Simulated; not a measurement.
This input is the reference run, ZnS in the wurtzite structure (space group P6_3mc, No. 186), computed with plane-wave PAW DFT at the PBE level (420 eV), spin-orbit coupling left out:

Input:
```yaml
crystal:
  lattice:
    - [3.8451059013, 0, 0]
    - [-1.9225529507, 3.3299593908, 0]
    - [0, 0, 6.3056617596]
  atoms:
    - { symbol: Zn, position: [0.6666666667, 0.3333333333, 0.9998542026] }
    - { symbol: Zn, position: [0.3333333333, 0.6666666667, 0.4998542026] }
    - { symbol: S, position: [0.6666666667, 0.3333333333, 0.6253457974] }
    - { symbol: S, position: [0.3333333333, 0.6666666667, 0.1253457974] }
basis: { ecutwfc: 420, ecutrho_ratio: 4, xc_grid: 2, fft_grid_basis: typed }
kpoints: { mp_grid: { grid: [10, 10, 5] } }
hamiltonian:
  xc: pbe
  dispersion: none
  pseudopotentials: { kind: paw }
scf: { occupations: { method: fermi_dirac, width: 0.05 }, convergence: { dr2_threshold: 0.0000000004 } }
output: { forces: true, stress: true }
```

Task: Write the input for this change: uniaxial strain ε_yy = +3.33 %, all other strain components held at zero; the atoms relax in the strained cell.

Result: 
Input:
```yaml
crystal:
  lattice:
    - [3.8451059013, 0, 0]
    - [-1.9225529507, 3.4408470385, 0]
    - [0, 0, 6.3056617596]
  atoms:
    - { symbol: Zn, position: [0.6666666667, 0.3333333333, 0.9998542026] }
    - { symbol: Zn, position: [0.3333333333, 0.6666666667, 0.4998542026] }
    - { symbol: S, position: [0.6666666667, 0.3333333333, 0.6253457974] }
    - { symbol: S, position: [0.3333333333, 0.6666666667, 0.1253457974] }
basis: { ecutwfc: 420, ecutrho_ratio: 4, xc_grid: 2, fft_grid_basis: typed }
kpoints: { mp_grid: { grid: [10, 10, 5] } }
hamiltonian:
  xc: pbe
  dispersion: none
  pseudopotentials: { kind: paw }
scf: { occupations: { method: fermi_dirac, width: 0.05 }, convergence: { dr2_threshold: 0.0000000004 } }
relax: { f_tol: 0.005, max_steps: 50 }
output: { forces: true, stress: true }
checkpoint: { write: state.ck, write_every: 1000 }
```
This is the input that was run.

Stability against distortions was not tested.
